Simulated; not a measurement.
System: PbI₂ (R-3m, No. 166). Method: r²SCAN+rVV10 (plane waves, PAW).

Numerical settings: plane-wave cutoff 560 eV, 8×8×8 k mesh, Fermi–Dirac smearing 0.01 eV, scalar-relativistic PAW data made under PBE.

Cell (relaxed at this level):

```
PbI2
1.0
    2.28043     1.31661     7.09383
   -2.28043     1.31661     7.09383
    0.00000    -2.63321     7.09383
Pb I
1 2
Direct
  0.00000   0.00000   0.00000
  0.75503   0.75503   0.75503
  0.24497   0.24497   0.24497
```

What does this level give for the band gap and direct gap at Γ?


* **band gap**: 2.61 eV
* **direct gap at Γ**: 3.64 eV

Spin–orbit coupling is not included; with these elements it can move the gap by several tenths of an eV or more.

Static lattice: no zero-point or thermal effects.

Cost on a shared machine: roughly 28 core-seconds.

The program is a code for electronic structure.
